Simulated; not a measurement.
## Carrier properties of MgSe (P6_3mc)

Data:

```
MgSe
1.0
    4.22030     0.00000     0.00000
   -2.11015     3.65488     0.00000
    0.00000     0.00000     6.78278
Mg Se
2 2
Cartesian
  2.11015   1.21829   3.37503
  0.00000   2.43659   6.76642
  2.11015   1.21829   5.95130
  0.00000   2.43659   2.55991
```

These are PBEsol with spin-orbit coupling, rigid bands (plane waves, PAW) values and carry that method's errors. Condition of this run: spin-orbit coupling switched on. Cell: cell and atoms relaxed with PBEsol.

- band gap: 2.42 eV
- electron conductivity mass (300 K, dilute): 0.200 (x), 0.200 (y), 0.187 (z) mₑ
- hole conductivity mass (300 K, dilute): 2.4 (x), 2.4 (y), 0.65 (z) mₑ
- effective density of states N_c (300 K): 2.2e18 cm⁻³
- effective density of states N_v (300 K): 3.8e19 cm⁻³
- density-of-states mass, electrons: 0.197 mₑ
- density-of-states mass, holes: 1.32 mₑ
- Seebeck coefficient, n-type 1e19 cm⁻³, 300 K: -112 μV/K
- Seebeck coefficient, p-type 1e19 cm⁻³, 300 K: 363 μV/K
- best p-type power factor at 300 K for τ = 10 fs (best axis; densities from 1e16 to 1e21 cm⁻³ tried, whether or not they can be reached): 7.4 μW/(cm·K²) at 3e20 cm⁻³

Rigid bands; masses and Seebeck coefficients take one relaxation time τ for all states and one kind of carrier; polarons and phonon drag are left out.

MgSe (P6_3mc) is not the form stable at room temperature and pressure; it is a metastable, high-pressure, high- or low-temperature or hypothetical form.
